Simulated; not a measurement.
ZnSiP2, pressure series

Start from ZnSiP$_{2}$ in the chalcopyrite structure (space group I-42d, No. 122; a = 5.419 Å, c = 10.539 Å).

Cell and atoms are relaxed at each pressure.

Calculations: PBE (PAW, without spin-orbit coupling).

Notes on the quantities. enthalpy: H = E + PV relative to the base's energy.

```csv
variant,enthalpy,lattice parameter a,band gap,width of the top valence band
base,–,541.9 pm,1.36 eV,1.19 eV
pressure −1 GPa,-0.12 eV/atom,544.1 pm,1.38 eV,1.16 eV
pressure 3 GPa,+0.36 eV/atom,535.8 pm,1.28 eV,1.26 eV
pressure 7 GPa,+0.81 eV/atom,529.1 pm,1.19 eV,1.34 eV
pressure 15 GPa,+1.69 eV/atom,518.3 pm,1.02 eV,1.48 eV
pressure 30 GPa,+3.20 eV/atom,503.6 pm,0.76 eV,1.70 eV
pressure 50 GPa,+5.06 eV/atom,490.3 pm,0.44 eV,1.91 eV
pressure 100 GPa,+7.92 eV/atom,596.3 pm,zero,–
```

A case with no gap was solved on a k-mesh chosen for an insulator, which is coarse for it. From pressure 100 GPa on, the axis ratios lie over 15 % from the base's, so the cell there is far from its starting form. Load acts through the strain it causes; cell and atoms are relaxed under it. Stability against distortions was not tested. Competing high-pressure phases were not computed. All final runs are without spin polarisation.
